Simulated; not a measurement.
The parent structure is Ge in the diamond structure (space group Fd-3m, No. 227; a = 5.676 Å).

The other end (x = 1) is Zn in the diamond structure (space group Fd-3m, No. 227; a hypothetical phase, not in the database extracts checked): 22.61 Å³/atom, gap zero; this end may not be an ambient phase.

Computed with PBEsol (PAW; 420 eV plane waves; scalar-relativistic without spin-orbit coupling).

Base values:

Volume per atom: 22.86 Å³

Modification: Zn replaces 75.0 % of the Ge, ordered in a cell of 8 atoms (starting symmetry Cmcm) and fully relaxed.

Tabulated Pauling electronegativity and covalent radius: Ge 2.01, 1.20 Å; Zn 1.65, 1.22 Å.

Starting cell:

```
CELL_PARAMETERS angstrom
      0.00000    -2.83031    -2.83031
     -5.66063     2.83031    -2.83031
      5.66063     2.83031    -2.83031
ATOMIC_POSITIONS crystal
  Zn 0.00000 0.75000 0.25000
  Ge 0.50000 0.75000 0.75000
  Zn 0.50000 0.25000 0.25000
  Zn 0.00000 0.25000 0.75000
  Zn 0.50000 0.62500 0.37500
  Zn 0.00000 0.62500 0.87500
  Ge 0.00000 0.12500 0.37500
  Zn 0.50000 0.12500 0.87500
```

### Question
What does the calculation give for the volume per atom after the change?

### Answer
The volume per atom falls by 6.91 Å³ to 15.95 Å³, as the cell collapses from the diamond framework into a denser structure.

### Question
How does this affect the mixing energy?

### Answer
The mixing energy comes out as -0.28 eV/atom (to 0.01 eV only: unlike meshes or grids) , against Ge and hypothetical Zn, both in the diamond structure. As the mixed cell left that structure, the value includes the energy gained by the collapse. It doesn't show that Ge and ordinary hcp Zn would mix.

Each cell is one ordered arrangement of few atoms, which overstates ordering effects compared with a random alloy. Whether these cells are dynamically stable was not tested. All final runs are without spin polarisation. Under x(Zn) = 0.75, 8 atoms, Cmcm the cell changed shape so far that it is another structure. A zero or small gap of Ge can be the functional's error rather than a property of the material.
